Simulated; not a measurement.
The starting structures come from a database of crystals and need not be the phases stable at ambient conditions.

 Where the default PAW files enter, the runs use the earlier of the program's two default sets.

Input:

```
AlP
1.0
    3.86348     0.00000     0.00000
    0.00000     6.34144     0.00000
    1.93174     0.00000     3.34587
Al P
2 2
Cartesian
  1.93174   6.34100   1.11529
  3.86348   3.17028   2.23058
  1.93174   3.96384   1.11529
  3.86348   0.79312   2.23058
```

Space group of this cell: P6_3mc, wurtzite. The cell is taken as given.

These are PBEsol (plane waves, PAW) values and carry that method's errors.

The current runs along the normal of the first two printed vectors; no spin-orbit coupling. Scaled by the factor s: all lengths (ions clamped). Meshes 10×6×10 and 8×6 across the current in all rows.

| s | mean pressure (GPa) | slowest mid-gap decay constant κ (1/Å) |
|---|---|---|
| 0.98 | 5.8 | ? |
| 1.00 | -0.1 | 0.173 |
| 1.02 | -4.7 | 0.162 |

Take the slope of the slowest mid-gap decay constant κ against ln s from the two given rows, extrapolate to s = 0.98, and say what the run there gives.

Slope = (0.162 − 0.173) / ln 1.02 = -0.555 1/Å. The line gives 0.173 + (-0.555) × ln 0.98 = 0.184 1/Å. The run gives 0.178 1/Å, 0.006 1/Å under the line, 55 % of the predicted step.
